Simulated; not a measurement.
## Band offsets of ZnS against MgS

Offsets in eV, ZnS less MgS, by the potential line-up in superlattices of n layers of MgS and m of ZnS; strongly unequal periods (such as 2/4) and cells without a usable line-up are left out; lattices are PBE's; HSE06 edges stand on the PBE line-up; where a layer carries a field, the mean of both interfaces. Materials are held in the type named, stable or not.

Methods: PBE (plane waves to 420 eV, PAW); HSE06 (plane waves to 420 eV, PAW). Geometries and values that name no level are of the first. No spin–orbit coupling; PBE gaps are too small against experiment. HSE06 ran on meshes of its own (5×5×4, 5×4×5, 6×6×2); its edges and gaps are taken over the mesh and over extra points off it, mostly where PBE has its edges.

```tsv
type and plane	in-plane lattice	n/m	interfaces	ΔEv PBE	ΔEc PBE	ΔEv HSE06	ΔEc HSE06
(1) zinc blende (001)	MgS	6/6	plain	+1.01	–	+1.03	–
(2) zinc blende (001)	MgS	7/7	plain	+1.01	–	+1.03	–
(3) zinc blende (001)	Si	6/6	plain	+0.84	–	+0.85	–
(4) zinc blende (110)	MgS	7/7	plain	+0.97	–	+1.00	–
(5) zinc blende (110)	Si	7/7	plain	+0.66	–	+0.66	–
(6) zinc blende (111)	MgS	4/5	plain	+0.88	–	…	–
```

Complete the blanks.


- (6) zinc blende (111), ΔEv HSE06: +0.92
